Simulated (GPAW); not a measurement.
# A short convergence ladder for InP (R3m, 2 atoms in the cell)

```
InP
1.0
    0.00000     2.92619     2.92619
    2.92619     0.00000     2.92619
    2.92619     2.92619     0.00000
In P
1 1
Direct
  0.00493   0.00493   0.00493
  0.25000   0.25000   0.25000
```

Base method: LDA (Perdew-Wang 92), GPAW PAW datasets LDA (gpaw-data 1.0.1) (plane waves; GPAW 25.7.0).

Base settings: mode = pw; ecut = 550 eV; xc = LDA; kpts = 3 3 3; mesh shift (steps) = 0 0 0; occupations.name = fermi-dirac; occupations.width = 0.02 eV; nbands = -4; convergence.forces = 0.001 eV/Å; convergence.bands = -2.

**The relaxed cell against the cutoff**

On InP (F-43m, 2 atoms in the cell): atoms on their sites.

In this ladder: convergence.density = 1e-05 e/electron; optimizer = LBFGS; fmax = 0.05 eV/Å.

The mesh stays at the base's, so the ladder's end is converged at best in this setting alone.

Only quantities that move along the ladder and can be compared are tabulated; the gap is left out on so coarse a mesh.

```tsv
ecut	relaxed volume (Å³/atom)	relaxation steps
275 eV	24.638	2
330 eV	23.893	2
385 eV	24.002	2
470 eV	24.603	2
550 eV	24.886	2
660 eV	25.027	1
825 eV	25.027	1
1100 eV	25.028	1
```

The relaxations stop at a loose force threshold. From 660 eV on they end after a single step, still close to the shared starting cell, so the near-identical volumes there don't show that the volume is converged so tightly. The difference between 550 and 660 eV can likewise come from where the relaxation stopped. Judging the cutoff that finely needs a tighter fmax.

At the lowest cutoff the cell relaxes to a volume 1.6 % smaller than at the highest.

On the base run: the starting cell has typed, rounded lattice constants, without a prior relaxation at this level. Its lattice was rescaled by up to half a per cent. One atom was moved a little off its site on purpose.
